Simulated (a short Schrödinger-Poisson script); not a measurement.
# Symmetric double-gate stack, ZrO2 on p-type Si(100)

System: symmetric double-gate stack, ZrO2 on p-type Si(100), at 300 K.

```tsv
layer	material	thickness (nm)	Na (cm⁻³)
1	ZrO2	7.9	-
2	Si	10	8e17
3	ZrO2	7.9	-
```

The device is made up for the run: typed textbook-type constants, with dimensions and the other settings drawn at random. ZrO2: permittivity 25, conduction-band edge (eV) 1.45, gap (eV) 5.7, electron mass (mₑ) 0.3. Si: permittivity 11.7, conduction-band edge (eV) 0, gap (eV) 1.124, Nv at 300 K (cm⁻³) 3.1e19.

Channel valleys (confinement mass, in-plane density-of-states mass, number): Δ2 0.916, 0.19, 2; Δ4 0.19, 0.417, 4. At the gates, both at one voltage, the conduction-band edge of layer 1 lies 1.58 eV − eVg above the Fermi level of the channel. Gaps are held at their typed values at every temperature. Mesh 0.03 nm at interfaces.

Solved with a short Schrödinger-Poisson script written for these runs: 1D Poisson equation in equilibrium, electrons quantum, Hartree (BenDaniel-Duke, 12 states a valley, the channel's in-plane mass for all, wave functions ending at the dielectric), parabolic valleys, classical holes, full ionisation, no traps, pinning or gate leakage.

```tsv
Vg (V)	electrons (cm⁻²)	C (μF/cm²)	Δ2 E0 (meV)	Δ2 E1 (meV)	Δ4 E0 (meV)	Δ4 E1 (meV)
-0.25	1.71e6	< 0.003	420.2	430.2	436.1	493.1
-0.2	1.18e7	< 0.003	370.2	380.2	386.1	443.1
-0.15	8.16e7	< 0.003	320.2	330.2	336.1	393.1
-0.1	5.64e8	0.00356	270.3	280.2	286.1	343.1
-0.05	3.88e9	0.0243	220.4	230.4	236.3	293.3
0	2.58e10	0.155	171.5	181.4	187.3	244.3
0.05	1.43e11	0.709	127.2	136.6	143.1	199.6
0.1	5.06e11	1.64	94.6	102.7	110.8	165.9
0.15	1.13e12	2.32	73.7	79.8	90.8	143.6
0.2	1.93e12	2.75	59.3	63.6	78.0	128.4
0.25	2.83e12	3.03	48.1	50.9	69.3	117.1
0.3	3.81e12	3.24	38.7	40.5	62.9	108.5
0.35	4.85e12	3.41	30.4	31.6	58.0	101.5
0.4	5.93e12	3.54	23.0	23.8	54.1	95.8
0.45	7.05e12	3.65	16.3	16.8	51.0	90.9
0.5	8.21e12	3.75	10.1	10.5	48.3	86.8
0.55	9.39e12	3.82	4.4	4.6	46.1	83.2
0.6	1.06e13	3.89	-1.0	-0.8	44.1	80.0
0.65	1.18e13	3.95	-6.1	-6.0	42.3	77.1
0.7	1.31e13	4.00	-10.9	-10.8	40.8	74.5
0.75	1.43e13	4.04	-15.6	-15.5	39.3	72.1
```

Subbands count from the Fermi level. The capacitance is that of both gates.
